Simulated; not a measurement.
# LiFeP, alloy series

Start from LiFeP (space group P4/nmm, No. 129; non-magnetic).

```yaml
crystal:
  lattice:
    - [3.64623, 0.00000, 0.00000]
    - [0.00000, 3.64623, 0.00000]
    - [0.00000, 0.00000, 5.82187]
  atoms:
    - { symbol: Li, position: [0.00000, 0.50000, 0.65402] }
    - { symbol: Li, position: [0.50000, 0.00000, 0.34598] }
    - { symbol: Fe, position: [0.00000, 0.00000, 0.00000] }
    - { symbol: Fe, position: [0.50000, 0.50000, 0.00000] }
    - { symbol: P, position: [0.50000, 0.00000, 0.79288] }
    - { symbol: P, position: [0.00000, 0.50000, 0.20712] }
```

The other end (x = 1) is LiFeBi (space group P4/nmm, No. 129; ferromagnetic; a hypothetical phase, not in the database extracts checked): 17.64 Å³/atom, gap zero; this end may not be an ambient phase.

Bi replaces a fraction x of P; each row is one arrangement (x, atoms in the cell, starting space group or random), fully relaxed.

Level of theory: Kohn–Sham DFT with the PBEsol functional, run with PAW and 420 eV plane waves, spin-orbit coupling left out.

Notes on the quantities. deviation of the volume from the linear: Vegard-type) interpolation; mixing energy: to 0.01 eV only: unlike meshes or grids; against an end that may be hypothetical.

```tsv
variant	shortest interatomic distance	density	deviation of the volume from the linear	mixing energy
base	2.186 Å	4.02 g/cm³	–	–
x(Bi) = 0.5, 12 atoms, P4/nmm	2.191 Å	6.50 g/cm³	+1.9 %	+0.03 eV/atom
x(Bi) = 0.5, 12 atoms, Imma	2.182 Å	6.51 g/cm³	+1.8 %	+0.09 eV/atom
x(Bi) = 0.5, 12 atoms, Pmma	2.182 Å	6.58 g/cm³	+0.6 %	+0.08 eV/atom
```

The magnetic state is the one reached from the starting moments; the real material's order can differ, and small cells can't hold many antiferromagnetic ones. These are small ordered cells, not random alloys; other orderings at the same x differ. With Bi present, leaving out spin-orbit coupling can change the band edges. Whether these cells are dynamically stable was not tested. The P4/nmm cell at x = 0.5 and LiFeBi ended with net moments (about 4.9 and 4.8 μB per cell). The final runs of LiFeP and of the Imma and Pmma cells were not spin-polarised, so the differences in volume and mixing energy between the arrangements also hold a change of magnetic state. The zero or small gap of Li2Fe2BiP can change with the level of theory.
